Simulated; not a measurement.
A computed series for Cs: element substitutions

The reference is Cs in the fcc (Cu type) structure (space group Fm-3m, No. 225; a = 7.577 Å).

Each row replaces one element on all its sites; cell and atoms are relaxed.

Method: PBEsol, no spin-orbit coupling.

Before the change:

The lattice parameter a is 7.577 Å.

**Question.** The aim is a lattice parameter a between 4.122 Å and 4.570 Å. Which of these changes reaches it?
(A) Cs → Li
(B) Cs → Rb
(C) Cs → Na

**Answer.** A, Cs → Li. It gives 4.321 Å; Cs → Na gives 5.261 Å; Cs → Rb gives 7.023 Å. Changes not listed may reach it too

No phonon test of stability was made. Fcc Na is known as a high-pressure phase; here it is relaxed at zero pressure, where Na does not normally take this structure. For Rb in this form, whether it has been made was not checked. All final runs are without spin polarisation. This is not the structure that Cs has at room temperature and ambient pressure. This is not the structure that Li has at room temperature and ambient pressure. This is not the structure that Rb has at room temperature and ambient pressure.
